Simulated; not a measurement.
Cell of Rh-slab on La2O3(0001)-slab (a run towards one local minimum of the spacing) (layers strained to one cell), atoms relaxed in a fixed cell:

```xyz
58
Lattice="6.6692 0.0000 0.0000 -3.3346 5.7757 0.0000 0.0000 0.0000 37.3780" Properties=species:S:1:pos:R:3 pbc="T T T"
O      1.1120     1.9256     8.6531
O      1.1110     5.7759     8.6531
O     -2.2230     3.8498     8.6531
La    -1.1125     5.7751     9.3225
La     2.2231     3.8515     9.3225
La    -1.1106     1.9247     9.3225
O      0.0000     0.0000    10.8753
O      0.0000     3.8504    10.8788
O      3.3346     1.9252    10.8815
La     1.1135     1.9265    12.4155
La     1.1094     5.7768    12.4155
La    -2.2229     3.8481    12.4155
O     -1.1153     5.7741    13.1095
O      2.2236     3.8545    13.1095
O     -1.1082     1.9227    13.1095
O      1.1170     1.9292    14.8950
O      1.1054     5.7784    14.8950
O     -2.2224     3.8437    14.8950
La    -1.1200     5.7718    15.5882
La     2.2239     3.8598    15.5882
La    -1.1039     1.9198    15.5882
O      0.0000     0.0000    17.0933
O      0.0000     3.8504    17.1227
O      3.3346     1.9252    17.1464
La     1.1267     1.9358    18.6616
La     1.0948     5.7835    18.6616
La    -2.2215     3.8320    18.6616
O     -1.1470     5.7864    19.2754
O      2.2501     3.8758    19.2754
O     -1.1031     1.8892    19.2754
Rh     0.0000     0.0000    22.1886
Rh    -0.5378     2.4055    21.2409
Rh    -0.9825     5.0386    21.2409
Rh     1.8458     1.7160    22.1271
Rh     1.5202     4.1072    21.2409
Rh     4.2602     0.7406    22.1271
Rh     3.8977     3.3191    22.1271
Rh     0.4545     1.4152    24.3618
Rh     0.0000     3.8504    23.4057
Rh     2.8712     0.5153    24.3326
Rh     2.3453     3.0315    24.3326
Rh     1.8818     5.4617    24.3618
Rh     4.7873     2.2288    24.3326
Rh    -2.3363     4.6745    24.3618
Rh     1.4291     0.2750    26.5864
Rh     0.9527     2.7503    26.6027
Rh     0.4764     5.2256    26.6027
Rh     3.3346     1.9252    26.5798
Rh     2.8582     4.4005    26.5864
Rh     5.7164     1.1001    26.5864
Rh    -1.4291     3.5754    26.6027
Rh     0.0000     0.0000    28.8591
Rh    -0.4764     2.4753    28.8536
Rh    -0.9527     4.9506    28.8536
Rh     1.9055     1.6502    28.8514
Rh     1.4291     4.1255    28.8536
Rh     4.2873     0.8251    28.8514
Rh     3.8110     3.3004    28.8514
```

Method: PBE+D3(BJ) (plane waves to 420 eV, PAW). Spin–orbit coupling is left out. Its k-point mesh 6×6×1, Fermi–Dirac width 0.05 eV. A dipole correction is on.

**Question.** Give the plane-averaged electrostatic potential energy of an electron along the normal (the smooth PAW potential), about its mean over the cell, from 5 Å under the lowest atom to 5 Å over the highest.

**Answer.** 
```csv
z (Å),V (eV)
3.738,7.57
4.186,7.57
4.784,7.57
5.233,7.57
5.831,7.56
6.280,7.55
6.728,7.50
7.326,7.22
7.775,6.23
8.373,-1.39
8.821,-8.76
9.270,-7.42
9.868,-3.94
10.316,1.17
10.914,0.20
11.363,1.04
11.961,-5.01
12.409,-6.97
12.858,-8.96
13.456,0.06
13.905,5.47
14.503,0.84
14.951,-7.30
15.400,-8.28
15.998,-5.42
16.446,0.28
17.044,0.19
17.493,0.90
17.941,-1.48
18.539,-6.87
18.988,-9.62
19.586,-1.68
20.035,4.79
20.483,2.92
21.081,-7.86
21.530,-13.69
22.128,-14.37
22.576,-7.36
23.025,-0.32
23.623,-6.70
24.071,-19.80
24.669,-16.76
25.118,-1.01
25.567,2.82
26.165,-16.60
26.613,-26.65
27.211,-8.29
27.660,3.03
28.258,-9.01
28.706,-25.08
29.155,-21.02
29.753,2.21
30.201,7.32
30.799,8.91
31.248,9.18
31.697,9.27
32.295,9.29
32.743,9.30
33.341,9.30
33.790,9.30
```
